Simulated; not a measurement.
Consider the following.

End structure of the (100) surface of cubic BaSnO3 in its 1x1 cell (cut with top plane Ba + O, bottom plane 2 O + Sn), relaxed from an ideal cut (the real face may reconstruct), with unlike faces, outermost plane spacing 0.16 Å in the ideal cut:

```xyz
20
Lattice="4.1760 0.0000 0.0000 0.0000 4.1760 0.0000 0.0000 0.0000 31.0000" Properties=species:S:1:pos:R:3 pbc="T T T"
O      0.0000     2.0880     8.2335
O      2.0880     0.0000     8.2335
Sn     2.0880     2.0880     8.2330
Ba     0.0000     0.0000    10.2377
O      2.0880     2.0880    10.2826
O      0.0000     2.0880    12.3690
O      2.0880     0.0000    12.3690
Sn     2.0880     2.0880    12.3786
Ba     0.0000     0.0000    14.4529
O      2.0880     2.0880    14.4638
O      0.0000     2.0880    16.5487
O      2.0880     0.0000    16.5487
Sn     2.0880     2.0880    16.5548
Ba     0.0000     0.0000    18.6128
O      2.0880     2.0880    18.6423
O      0.0000     2.0880    20.7244
O      2.0880     0.0000    20.7244
Sn     2.0880     2.0880    20.7534
Ba     0.0000     0.0000    22.6515
O      2.0880     2.0880    22.8095
```

Model: 20-atom slab, Ba4O12Sn4, 14.6 Å thick at the start, 6x6x1 mesh, Fermi-Dirac 0.025 eV, dipole correction, single point; on the structure that PBE left under its start's symmetry; no spin, no spin-orbit, no U.

Problem. Estimate the highest filled level below the top vacuum level that r2SCAN, at the PBE geometry returns for this input.

Solution. 3.84 eV

Problem. What surface energy (mean of two unlike faces) does r2SCAN, at the PBE geometry give?

Solution. 1.23 J/m^2

Problem. What is the computed gap of the slab on its k-mesh (r2SCAN, at the PBE geometry)?

Solution. 0.33 eV
